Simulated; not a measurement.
Structures of equal composition on the (113) surface of silicon: 1 pair of surface atoms bonded, Ge on all surface atoms, Cl on every dangling bond; 1 pair of surface atoms bonded, Ge on all atoms bonded under the surface atoms, Cl on every dangling bond. The slabs share one bottom face, and each structure is named by its start. These are constructed structures in small cells; real faces may alloy, dewet or reconstruct in larger ones, and not all known structures of the face are among them. Slabs of about 17 Å, Fermi-Dirac smearing of 0.025 eV. Bottom of the slabs: built like the top, H on every dangling bond, free. Relaxed from the named starts with such symmetry as they have, on meshes of like density; energies extrapolated to zero smearing; spin only where a row says so; no spin-orbit coupling, no U. Brackets mark spin-polarised runs, whose order is one that fits the cell. Where a second, spin-polarised start was run, the lower counts.

Calculation: PBE (plane waves to 420 eV, PAW).

Task: Put the candidates in order of energy per 1x1 cell, lowest first, for PBE.

Result: 1 pair of surface atoms bonded, Ge on all atoms bonded under the surface atoms, Cl on every dangling bond (0.000 eV, gap 0.99 eV on the mesh), 1 pair of surface atoms bonded, Ge on all surface atoms, Cl on every dangling bond (0.634 eV, gap 0.97 eV on the mesh)
